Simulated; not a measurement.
```yaml
crystal:
  lattice:
    - [9.80372, -0.00144, 0.00202]
    - [-4.90310, 8.49543, 0.00189]
    - [0.00274, 0.00454, 13.31610]
  atoms:
    - { symbol: Al, position: [0.99739, 0.99640, 0.85056] }
    - { symbol: Ga, position: [0.99972, 0.50268, 0.85724] }
    - { symbol: Ga, position: [0.49929, 0.99969, 0.85439] }
    - { symbol: Al, position: [0.50384, 0.50140, 0.85089] }
    - { symbol: Al, position: [0.33194, 0.16478, 0.18400] }
    - { symbol: Ga, position: [0.33651, 0.66903, 0.18996] }
    - { symbol: Al, position: [0.16486, 0.33702, 0.51563] }
    - { symbol: Al, position: [0.16373, 0.82832, 0.51699] }
    - { symbol: Al, position: [0.82969, 0.16218, 0.18447] }
    - { symbol: Ga, position: [0.83586, 0.67005, 0.19114] }
    - { symbol: Ga, position: [0.67158, 0.33613, 0.52044] }
    - { symbol: Al, position: [0.66769, 0.83323, 0.51542] }
    - { symbol: Al, position: [0.99705, 0.99786, 0.35209] }
    - { symbol: Al, position: [0.00221, 0.50133, 0.35295] }
    - { symbol: Al, position: [0.50046, 0.99789, 0.35172] }
    - { symbol: Al, position: [0.50071, 0.50365, 0.35298] }
    - { symbol: Ga, position: [0.33261, 0.16696, 0.69029] }
    - { symbol: Ga, position: [0.33177, 0.66516, 0.69005] }
    - { symbol: Al, position: [0.16953, 0.33182, 0.02079] }
    - { symbol: Al, position: [0.16434, 0.83527, 0.01969] }
    - { symbol: Ga, position: [0.83612, 0.16819, 0.69080] }
    - { symbol: Al, position: [0.83349, 0.66713, 0.68564] }
    - { symbol: Al, position: [0.66363, 0.33201, 0.02036] }
    - { symbol: Al, position: [0.66864, 0.83330, 0.02022] }
    - { symbol: Al, position: [0.99926, 0.99996, 0.14856] }
    - { symbol: Ga, position: [0.99890, 0.49888, 0.14241] }
    - { symbol: Al, position: [0.49890, 0.00026, 0.14816] }
    - { symbol: Al, position: [0.50188, 0.49951, 0.14747] }
    - { symbol: Ga, position: [0.33138, 0.16516, 0.47597] }
    - { symbol: Al, position: [0.33314, 0.66761, 0.48105] }
    - { symbol: Al, position: [0.16745, 0.33261, 0.81641] }
    - { symbol: Al, position: [0.16160, 0.83229, 0.81496] }
    - { symbol: Al, position: [0.83458, 0.16629, 0.48100] }
    - { symbol: Al, position: [0.83506, 0.66846, 0.47978] }
    - { symbol: Al, position: [0.66939, 0.33851, 0.81487] }
    - { symbol: Al, position: [0.66848, 0.83002, 0.81609] }
    - { symbol: Ga, position: [0.99945, 0.99887, 0.64072] }
    - { symbol: Al, position: [0.00096, 0.50240, 0.64757] }
    - { symbol: Ga, position: [0.50058, 0.99747, 0.64190] }
    - { symbol: Ga, position: [0.49936, 0.50201, 0.64158] }
    - { symbol: Ga, position: [0.33160, 0.16657, 0.97696] }
    - { symbol: Ga, position: [0.33610, 0.66718, 0.97923] }
    - { symbol: Ga, position: [0.16526, 0.32960, 0.30872] }
    - { symbol: Al, position: [0.16826, 0.83607, 0.31492] }
    - { symbol: Ga, position: [0.83549, 0.16479, 0.97774] }
    - { symbol: Al, position: [0.82936, 0.66691, 0.98282] }
    - { symbol: Ga, position: [0.66599, 0.33104, 0.31020] }
    - { symbol: Al, position: [0.66702, 0.83577, 0.31508] }
    - { symbol: O, position: [0.01421, 0.83435, 0.41630] }
    - { symbol: O, position: [0.01114, 0.33512, 0.41850] }
    - { symbol: O, position: [0.51387, 0.83228, 0.41459] }
    - { symbol: O, position: [0.51508, 0.34040, 0.41554] }
    - { symbol: O, position: [0.34024, 0.99243, 0.75162] }
    - { symbol: O, position: [0.34679, 0.49657, 0.75456] }
    - { symbol: O, position: [0.17872, 0.16712, 0.08703] }
    - { symbol: O, position: [0.18082, 0.67258, 0.08200] }
    - { symbol: O, position: [0.84533, 0.99525, 0.75440] }
    - { symbol: O, position: [0.84368, 0.49868, 0.74646] }
    - { symbol: O, position: [0.67837, 0.16831, 0.08719] }
    - { symbol: O, position: [0.67638, 0.66573, 0.08088] }
    - { symbol: O, position: [0.81913, 0.98545, 0.41623] }
    - { symbol: O, position: [0.82684, 0.49379, 0.41533] }
    - { symbol: O, position: [0.31916, 0.97959, 0.41435] }
    - { symbol: O, position: [0.32326, 0.48920, 0.41898] }
    - { symbol: O, position: [0.14895, 0.15284, 0.75405] }
    - { symbol: O, position: [0.14753, 0.65639, 0.74939] }
    - { symbol: O, position: [0.98942, 0.31325, 0.08436] }
    - { symbol: O, position: [0.98693, 0.82357, 0.08295] }
    - { symbol: O, position: [0.65315, 0.15975, 0.75132] }
    - { symbol: O, position: [0.65715, 0.65526, 0.75196] }
    - { symbol: O, position: [0.48911, 0.32041, 0.08666] }
    - { symbol: O, position: [0.49294, 0.82605, 0.08329] }
    - { symbol: O, position: [0.98847, 0.17045, 0.57914] }
    - { symbol: O, position: [0.98606, 0.66730, 0.58285] }
    - { symbol: O, position: [0.48579, 0.16902, 0.58345] }
    - { symbol: O, position: [0.48815, 0.67325, 0.57871] }
    - { symbol: O, position: [0.32161, 0.34010, 0.91698] }
    - { symbol: O, position: [0.31036, 0.83194, 0.91648] }
    - { symbol: O, position: [0.15138, 0.50204, 0.25308] }
    - { symbol: O, position: [0.15145, 0.00028, 0.25059] }
    - { symbol: O, position: [0.81322, 0.33282, 0.91751] }
    - { symbol: O, position: [0.82050, 0.83382, 0.91829] }
    - { symbol: O, position: [0.64847, 0.50121, 0.24948] }
    - { symbol: O, position: [0.65093, 0.99888, 0.25020] }
    - { symbol: O, position: [0.82742, 0.81362, 0.58114] }
    - { symbol: O, position: [0.84163, 0.32285, 0.58234] }
    - { symbol: O, position: [0.32866, 0.81613, 0.57838] }
    - { symbol: O, position: [0.32461, 0.31858, 0.58257] }
    - { symbol: O, position: [0.16031, 0.98117, 0.91568] }
    - { symbol: O, position: [0.16526, 0.47863, 0.91913] }
    - { symbol: O, position: [0.99222, 0.14524, 0.24845] }
    - { symbol: O, position: [0.00542, 0.65595, 0.25380] }
    - { symbol: O, position: [0.66639, 0.97836, 0.91771] }
    - { symbol: O, position: [0.66736, 0.48758, 0.91675] }
    - { symbol: O, position: [0.49283, 0.14561, 0.24924] }
    - { symbol: O, position: [0.50706, 0.65343, 0.25179] }
    - { symbol: O, position: [0.18018, 0.00553, 0.58114] }
    - { symbol: O, position: [0.17789, 0.51351, 0.58132] }
    - { symbol: O, position: [0.68544, 0.01237, 0.57889] }
    - { symbol: O, position: [0.68770, 0.52166, 0.58263] }
    - { symbol: O, position: [0.52008, 0.18719, 0.91820] }
    - { symbol: O, position: [0.52027, 0.68045, 0.91537] }
    - { symbol: O, position: [0.35325, 0.34684, 0.24939] }
    - { symbol: O, position: [0.34802, 0.85264, 0.25094] }
    - { symbol: O, position: [0.02106, 0.17903, 0.91621] }
    - { symbol: O, position: [0.01080, 0.68576, 0.91945] }
    - { symbol: O, position: [0.85144, 0.34363, 0.25034] }
    - { symbol: O, position: [0.84710, 0.85310, 0.25238] }
    - { symbol: O, position: [0.15730, 0.17670, 0.41627] }
    - { symbol: O, position: [0.16728, 0.68054, 0.41639] }
    - { symbol: O, position: [0.66584, 0.17358, 0.41653] }
    - { symbol: O, position: [0.66879, 0.68206, 0.41589] }
    - { symbol: O, position: [0.50458, 0.35067, 0.75425] }
    - { symbol: O, position: [0.50723, 0.84731, 0.75065] }
    - { symbol: O, position: [0.33387, 0.50793, 0.08556] }
    - { symbol: O, position: [0.33095, 0.01037, 0.08502] }
    - { symbol: O, position: [0.00950, 0.35339, 0.75009] }
    - { symbol: O, position: [0.99652, 0.84249, 0.75210] }
    - { symbol: O, position: [0.82801, 0.51236, 0.07994] }
    - { symbol: O, position: [0.83103, 0.00857, 0.08650] }
```

The mixing enthalpy is taken against the end members in the corundum type (which need not be the stable form of Ga2O3), relaxed in the same cell and mesh.

These are PBE (plane waves to 420 eV, PAW) values and carry that method's errors. Scalar-relativistic, without spin–orbit coupling; PBE gaps are too small against experiment. Its k-point mesh 3×3×2, Fermi–Dirac width 0.01 eV.

Problem. Give the composition and order of this alloy cell, and its volume, bond lengths, mixing enthalpy and gap.

Solution. A 120-atom cell of (Al,Ga)2O3 started in the corundum structure, site fractions Al 0.625, Ga 0.375, short-range order +0.02 among the nearest mixed sites of the first mixed sublattice (0 is random, a negative value favours unlike neighbours), space group P1 at the end.
volume per atom: 9.24 Å³
Al–O bonds (within 1.22 times the sum of covalent radii): 1.944 Å on average, from 1.863 to 2.043 (180)
Ga–O bonds (within 1.22 times the sum of covalent radii): 2.014 Å on average, from 1.912 to 2.141 (108)
mixing enthalpy per site of the mixed sublattice: 28 meV
departure of the mean lattice parameter from Vegard's line: under 0.15 %, inside the noise of the relaxations
PBE gap over the mesh and listed points off it: 4.06 eV
